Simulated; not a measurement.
Consider a 32-atom cell of (Al,Ga)N started in the zinc blende structure, site fractions Al 0.750, Ga 0.250, short-range order -0.06 in the first shell of the mixed sites (0 is random, a negative value favours unlike neighbours), space group Cm at the end. Its start:

```xyz
32
Lattice="-4.4367 4.4367 4.4367 4.4368 -4.4367 4.4368 4.4367 4.4367 -4.4367" Properties=species:S:1:pos:R:3 pbc="T T T"
Al     4.4469     2.2263    -2.2168
Al     4.4537    -0.0039     0.0058
Al     4.4354    -2.2145     2.2170
Al     2.2123     4.4400    -2.2233
Ga    -0.0197     0.0052     0.0070
Ga     2.2201     2.2309     0.0017
Al     2.2242    -0.0039     2.2354
Al     4.4263     2.1983     2.2079
Al     2.2090    -2.2183     4.4340
Al    -0.0049     4.4400    -0.0061
Al     0.0015     2.2263     2.2285
Al     2.2125     4.4333     2.2248
Al     0.0064    -0.0034     4.4309
Al     2.2157     2.2184     4.4273
Ga    -2.2114     4.4420     2.1986
Ga    -2.2069     2.2055     4.4482
N      1.1130    -1.1095     3.3310
N      5.5519     1.1112     1.1052
N      1.0838     3.3579    -1.1346
N     -1.0840     1.0772     3.2997
N      1.1158     1.1064     1.1636
N      3.3548     3.3610     1.1364
N      3.3236     1.1112     3.3335
N     -3.3530     3.2979     3.3021
N     -1.0817     3.2937     1.0745
N      1.0813     5.5139     1.1344
N      1.1127     3.3272     3.3314
N      3.2942    -3.2962     3.2995
N      1.0811     1.1406     5.5125
N      3.2928     3.2937    -3.3001
N      3.3820     1.1064    -1.1025
N      3.3517    -1.0744     1.1333
```

The mixing enthalpy is taken against the end members in the zinc blende type (which need not be the stable form of AlN and GaN), relaxed in the same cell and mesh.

These are PBE (plane waves to 420 eV, PAW) values and carry that method's errors. No spin–orbit coupling; PBE gaps are too small against experiment. Its k-point mesh 3×3×3, Fermi–Dirac width 0.01 eV.

```tsv
end member	weight	volume per atom (Å³)	PBE gap (eV)
AlN	0.750	10.67	3.31
GaN	0.250	11.77	1.54
```

Task: Predict the alloy's volume, bond lengths, mixing enthalpy and gap.

Result: 
```
Property                                                                                               Result
----------------------------------------------------------  -------------------------------------------------
volume per atom                                                                                      10.93 Å³
Al–N bonds                                                       1.908 Å on average, from 1.892 to 1.916 (48)
Ga–N bonds                                                       1.966 Å on average, from 1.954 to 1.973 (16)
mixing enthalpy per site of the mixed sublattice                                                        3 meV
departure of the mean lattice parameter from Vegard's line  under 0.15 %, inside the noise of the relaxations
PBE gap over the mesh and listed points off it                                                        3.24 eV
```
